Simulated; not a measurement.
TaC: response to strain

Start from TaC in the rock salt structure (space group Fm-3m, No. 225; relaxed with 0.1 eV smearing).

```yaml
crystal:
  lattice:
    - [0.00000, 2.23115, 2.23115]
    - [2.23115, 0.00000, 2.23115]
    - [2.23115, 2.23115, 0.00000]
  atoms:
    - { symbol: C, position: [0.00000, 0.00000, 0.00000] }
    - { symbol: Ta, position: [0.50000, 0.50000, 0.50000] }
```

Cartesian axes are those of the cell as printed.

Strains are applied to the cell and any free atomic positions relax; under biaxial strain the out-of-plane vector relaxes too; under stress the whole cell relaxes.

Calculations: r2SCAN/PAW, scalar-relativistic without spin-orbit coupling.

Notes on the quantities. pressure: mean of the normal stresses, compression positive; energy relative to the base: free energy F.

```tsv
case	pressure	volume per atom	energy relative to the base	space group
base	0.0 GPa	11.11 Å³	0 meV/atom	Fm-3m (No. 225)
biaxial strain −3.41 %, plane normal [001], relaxed out of plane	?	?	?	I4/mmm (No. 139)
biaxial strain +3.53 %, plane normal [001], relaxed out of plane	-15.8 GPa	11.76 Å³	+63 meV/atom	I4/mmm (No. 139)
biaxial strain −1.86 %, plane normal [111], relaxed out of plane	8.7 GPa	10.84 Å³	+16 meV/atom	R-3m (No. 166)
biaxial strain −0.13 %, plane normal [111], relaxed out of plane	0.6 GPa	11.09 Å³	+0.1 meV/atom	R-3m (No. 166)
isotropic strain −3.44 %	44.2 GPa	10.00 Å³	+140 meV/atom	Fm-3m (No. 225)
isotropic strain +2.12 %	-18.7 GPa	11.83 Å³	+44 meV/atom	Fm-3m (No. 225)
uniaxial strain ε_yy = +0.54 %	-1.8 GPa	11.17 Å³	+0.7 meV/atom	I4/mmm (No. 139)
uniaxial stress, 2 GPa tension along z	–	11.13 Å³	+0.2 meV/atom	I4/mmm (No. 139)
uniaxial stress, 3 GPa tension along x	–	11.14 Å³	+0.5 meV/atom	I4/mmm (No. 139)
```

### Question
Some entries are withheld; estimate them.

### Answer

- biaxial strain −3.41 %, plane normal [001], relaxed out of plane, pressure: 23.4 GPa
- biaxial strain −3.41 %, plane normal [001], relaxed out of plane, volume per atom: 10.50 Å³
- biaxial strain −3.41 %, plane normal [001], relaxed out of plane, energy relative to the base: +76 meV/atom

Stability under load was not tested beyond the relaxation. The final runs are not spin-polarised. An odd electron count without spin: TaC.
